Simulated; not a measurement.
Results of G0W0@PBEsol (hard PAW, contour deformation) for GeSiC₂ (model structure, from the AlGaN2 type, P-4m2, No. 115).

The cell is the one relaxed with PBEsol. Conventional cell: a = 3.1564 Å, b = 3.1564 Å, c = 4.4506 Å, α = 90.00°, β = 90.00°, γ = 90.00°.

One run with a 8×8×6 mesh, response cutoff 100 eV and 185 empty bands, not extrapolated in mesh or basis; no spin–orbit coupling.

Highest filled and lowest empty level by k point (fractions of the reciprocal vectors of the cell (3.156 -0.000 -0.000) (0.000 3.156 0.000) (-0.000 0.000 4.451) Å; eV from the valence maximum of each method):

```json
[
 {"k": "0 0 0", "PBEsol filled": "0.00", "PBEsol empty": "1.75", "QP filled": "0.00", "QP empty": "2.44"},
 {"k": "0 0.125 0.333", "PBEsol filled": "-0.91", "PBEsol empty": "3.04", "QP filled": "?", "QP empty": "?"},
 {"k": "0 0.25 0.167", "PBEsol filled": "-0.47", "PBEsol empty": "3.19", "QP filled": "?", "QP empty": "?"},
 {"k": "0.25 0.375 0.167", "PBEsol filled": "-2.46", "PBEsol empty": "3.48", "QP filled": "?", "QP empty": "?"},
 {"k": "0.25 -0.5 0", "PBEsol filled": "-3.15", "PBEsol empty": "3.33", "QP filled": "?", "QP empty": "?"},
 {"k": "0.25 -0.5 0.333", "PBEsol filled": "-2.35", "PBEsol empty": "3.71", "QP filled": "?", "QP empty": "?"},
 {"k": "0.375 0.375 0.333", "PBEsol filled": "-2.74", "PBEsol empty": "3.38", "QP filled": "?", "QP empty": "?"},
 {"k": "0.375 -0.5 0.333", "PBEsol filled": "-3.48", "PBEsol empty": "3.69", "QP filled": "?", "QP empty": "?"}
]
```

**Question.** Some entries are withheld; supply them.

**Answer.** 
- 0 0.125 0.333, QP filled: -0.97
- 0 0.125 0.333, QP empty: 3.90
- 0 0.25 0.167, QP filled: -0.50
- 0 0.25 0.167, QP empty: 4.05
- 0.25 0.375 0.167, QP filled: -2.64
- 0.25 0.375 0.167, QP empty: 4.35
- 0.25 -0.5 0, QP filled: -3.34
- 0.25 -0.5 0, QP empty: 4.19
- 0.25 -0.5 0.333, QP filled: -2.51
- 0.25 -0.5 0.333, QP empty: 4.65
- 0.375 0.375 0.333, QP filled: -2.93
- 0.375 0.375 0.333, QP empty: 4.26
- 0.375 -0.5 0.333, QP filled: -3.70
- 0.375 -0.5 0.333, QP empty: 4.59

Note: filled d or f shells below the valence bands can shift G0W0 gaps through exchange with them, which wasn't tested here; the cell keeps the symmetry of its start, so it can be a saddle point.

A model structure was made by putting elements into a prototype or built by hand; it is no filed structure, need not be a known phase, and can be a saddle point held by its symmetry.
